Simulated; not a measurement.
AlSb (F-43m), PBEsol with spin-orbit coupling, rigid bands: Condition of this run: hydrostatic pressure 2 GPa (the target of the relaxation). band gap 0.87 eV, N_c = 4.16e19 cm⁻³ and N_v = 1.23e19 cm⁻³ at 300 K, conductivity masses of 0.361 mₑ (electrons) and 0.384 mₑ (holes). Take k_BT = 0.02585 eV.

Question: A film of it is 3 nm thick. Estimate the confinement energies in an infinite well.

Answer: ħ²π²/(2m t²) = 0.376 eV·nm²/(m/mₑ × t²) gives 116 meV for electrons and 109 meV for holes, so the gap would widen to about 1.09 eV. Finite barriers and nonparabolic bands lower this, and with several valleys or bands the heaviest mass along the normal sets the lowest level, not this average.

Question: What built-in voltage has an abrupt junction with N_A = 1e17 and N_D = 1e18 cm⁻³, all dopants ionised?

Answer: V_bi = E_g/e − (k_BT/e) ln(N_c N_v/(N_A N_D)) = 0.87 − 0.02585 × 8.54 = 0.65 V. It follows the computed gap one for one.

Question: Find the intrinsic carrier density and the intrinsic Fermi level.

Answer: n_i = √(N_c N_v) exp(−E_g/2k_BT) = 2.26e19 × exp(−16.83) = 1.1e12 cm⁻³. The level lies (k_BT/2) ln(N_v/N_c) = -16 meV from mid-gap (positive towards the conduction band). Each 0.1 eV added to the gap lowers n_i by a factor of 6.9.

Rigid, parabolic bands with the computed gap; masses take one relaxation time for all states.
